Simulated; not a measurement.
The parent structure is NbN in the rock salt structure (space group Fm-3m, No. 225; a = 4.422 Å; relaxed with 0.1 eV smearing). Axes: x, y, z lie along the cube axes.

Method: PBE/PAW, no spin-orbit coupling.

A first run, uniaxial strain ε_yy = +1.13 %, gives secant values C11 ≈ 600 GPa and C12 ≈ 130 GPa from its stress. A second run applies uniaxial stress, 2 GPa tension along x.

What does linear elasticity predict for Young's modulus in the second run, and what does the run give?

Linear elasticity: (C11 − C12)(C11 + 2 C12)/(C11 + C12) = 550 GPa. The run gives 580 GPa; any difference comes from nonlinear terms at these strains and numerical noise.

Stability under load was not tested beyond the relaxation. All final runs are without spin polarisation.
